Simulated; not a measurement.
## A computed series for CuAu: response to strain

Consider CuAu (space group P4/mmm, No. 123; relaxed with 0.1 eV smearing).

```xyz
2
Lattice="2.8531 0.0000 0.0000 0.0000 2.8531 0.0000 0.0000 0.0000 3.5703" Properties=species:S:1:pos:R:3 pbc="T T T"
Cu     1.4266     1.4266     1.7851
Au     0.0000     0.0000     0.0000
```

Cartesian axes are those of the cell as printed.

Strains are applied to the cell and any free atomic positions relax; under biaxial strain the out-of-plane vector relaxes too; under stress the whole cell relaxes.

Method: r2SCAN, no spin-orbit coupling.

Notes on the quantities. pressure: mean of the normal stresses, compression positive.

| change | volume per atom | pressure | space group |
|---|---|---|---|
| base | 14.53 Å³ | 0.0 GPa | P4/mmm (No. 123) |
| biaxial strain −4.93 %, plane normal [001], relaxed out of plane | 14.22 Å³ | 4.7 GPa | P4/mmm (No. 123) |
| biaxial strain −4.08 %, plane normal [001], relaxed out of plane | 14.30 Å³ | 3.3 GPa | P4/mmm (No. 123) |
| biaxial strain −3.08 %, plane normal [001], relaxed out of plane | 14.38 Å³ | 2.1 GPa | P4/mmm (No. 123) |
| biaxial strain −1.40 %, plane normal [001], relaxed out of plane | 14.48 Å³ | 0.7 GPa | P4/mmm (No. 123) |
| biaxial strain −0.44 %, plane normal [001], relaxed out of plane | 14.52 Å³ | 0.2 GPa | P4/mmm (No. 123) |
| biaxial strain +1.86 %, plane normal [001], relaxed out of plane | 14.55 Å³ | -0.3 GPa | P4/mmm (No. 123) |
| uniaxial strain ε_xx = +5.77 % | 15.37 Å³ | -7.4 GPa | Pmmm (No. 47) |
| uniaxial stress, 3 GPa tension along x | 14.66 Å³ | – | P4/mmm (No. 123) |
| tensor shear ε_xy = +0.29 % | 14.53 Å³ | 0.0 GPa | Cmmm (No. 65) |

Beyond what the load breaks, stability against distortions was not tested. All final runs are without spin polarisation. Under 3 GPa tension along x the relaxation ended in the same ordered structure with its long tetragonal axis turned from z to x, so that row is not the elastic response of the starting cell.
